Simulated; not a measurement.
The reference is Li2Se in the anti-fluorite structure (space group Fm-3m, No. 225; a = 6.0063 Å). Axes: x, y, z lie along the cube axes.

Method: PBE, scalar-relativistic without spin-orbit coupling.

Base values:

| Quantity | Value |
|---|---|
| Shortest interatomic distance | 2.601 Å |
| Valley order | X along ⟨100⟩ 2.98 eV; Γ 3.38 eV |

Now apply this change: tensile biaxial strain of 1.25 % in the plane normal to [111], as in epitaxy on a mismatched substrate; the out-of-plane cell vector and the atoms relax.

Task: How does this affect the hole mass, shortest interatomic distance, valley order and ratio −ε⊥/ε∥?

Result: The hole mass is 0.25 mₑ out of plane, 1.8 mₑ in plane (at Γ); the shortest interatomic distance drops by 0.0064 Å to 2.594 Å; the valley order (the lowest conduction-band minima on the path, energy above the VBM, named in the base's zone) becomes X along [001] 2.95 eV; Γ 3.25 eV (base: X along ⟨100⟩ 2.98 eV; Γ 3.38 eV); the ratio −ε⊥/ε∥ amounts to 0.43.

The levels and masses belong to the bands next to the band gap. Effective masses come from finite differences of ±0.01 Å⁻¹. Stability against distortions was not tested.
